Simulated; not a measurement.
Take MoSe2 in the 2H-MoS2 type structure (space group P6_3/mmc, No. 194; a = 3.277 Å, c = 12.731 Å; layered, stacked along the Cartesian z axis) as the base.

Structures relaxed with PBE-D3(BJ) (PAW, spin-orbit coupling left out), earlier PAW set.

Base:

Simulated powder pattern, Cu Kα1, λ = 1.54056 Å (kinematic, ideal powder, no thermal factors, no anomalous dispersion; the 14 strongest lines at most, above 2 %, up to 2θ = 90°):

| 2θ (°) | I/Imax (%) | hkl |
|---|---|---|
| 13.90 | 40 | (002) |
| 31.50 | 37 | (100) |
| 34.58 | 6.3 | (102) |
| 38.12 | 100 | (103) |
| 42.57 | 6.0 | (006) |
| 47.96 | 35 | (105) |
| 56.08 | 28 | (110) |
| 57.90 | 7.9 | (008) |
| 58.08 | 5.4 | (112) |
| 67.41 | 7.5 | (108) |
| 69.83 | 16 | (203) |
| 72.88 | 7.1 | (116) |
| 76.84 | 8.6 | (205) |
| 84.87 | 16 | (118) |

One thing is altered: a fraction x = 0.625 of the Se sites is given to S, ordered in a cell of 12 atoms (starting symmetry Pm) and fully relaxed.

Starting cell:

```
CELL_PARAMETERS angstrom
     -3.19085     0.00000     0.00000
      0.00000    -5.52672     0.00000
      0.00000     0.00000    12.39635
ATOMIC_POSITIONS crystal
  Mo 0.00000 0.66667 0.25000
  Mo 0.50000 0.16667 0.25000
  Mo 0.50000 0.83333 0.75000
  Mo 0.00000 0.33333 0.75000
  S  0.00000 0.66667 0.61852
  S  0.50000 0.16667 0.61852
  S  0.50000 0.83333 0.11852
  Se 0.00000 0.33333 0.11852
  Se 0.50000 0.83333 0.38148
  Se 0.00000 0.33333 0.38148
  S  0.00000 0.66667 0.88148
  S  0.50000 0.16667 0.88148
```

Task: Predict the new powder pattern.

Result: 
Simulated powder pattern, Cu Kα1, λ = 1.54056 Å (kinematic, ideal powder, no thermal factors, no anomalous dispersion; the 14 strongest lines at most, above 2 %, up to 2θ = 90°):

```
2θ (°)   d (Å)  I/Imax (%)       hkl
------  ------  ----------  --------
7.15    12.350          16     (001)
14.33    6.175          69     (002)
32.33    2.767          39     (110)
35.53    2.525          12     (112)
39.20    2.296         100  (2 0 -3)
43.95    2.058         8.0     (006)
49.42    1.843          35     (205)
57.66    1.597          25     (020)
59.75    1.546         9.2     (022)
69.69    1.348         6.8     (118)
71.95    1.311          16  (2 2 -3)
75.23    1.262        10.0     (026)
79.31    1.207         7.2     (225)
87.87    1.110         9.3     (028)
```

The indices refer to each structure's own conventional cell; one index is shown for lines that coincide. The space group is now Pm (No. 6).

Each cell is one ordered arrangement of few atoms, which overstates ordering effects compared with a random alloy. Whether these cells are dynamically stable was not tested.
